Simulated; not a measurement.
Response to strain in Ga2O3

The parent structure is Ga$_{2}$O$_{3}$ in the corundum structure (space group R-3c, No. 167; a = 5.0003 Å, c = 13.4488 Å (hexagonal axes)).

Strains are applied to the cell and any free atomic positions relax.

Computed with DFT with PBEsol, PAW potentials and a 420 eV plane-wave cutoff, scalar-relativistic without spin-orbit coupling.

Notes on the quantities. pressure: mean of the normal stresses, compression positive.

| isotropic strain (%) | pressure (GPa) |
|---|---|
| -3 | 24.8 |
| -2.25 | ? |
| -1.5 | 11.1 |
| -0.75 | 5.3 |
| 0 | 0.0 |

Problem. Fit P = P₀ − Bδ + Cδ² with δ = (1 + ε)³ − 1 to the rows shown and predict the withheld row.

Solution. Least squares on the printed values gives P₀ = 0.0 GPa, B = 217 GPa (at held cell shape), C = 763 GPa (largest residual 0.1 GPa); this predicts 17.7 GPa, and the run gives 17.6 GPa, in agreement.

No phonon test of stability was made.
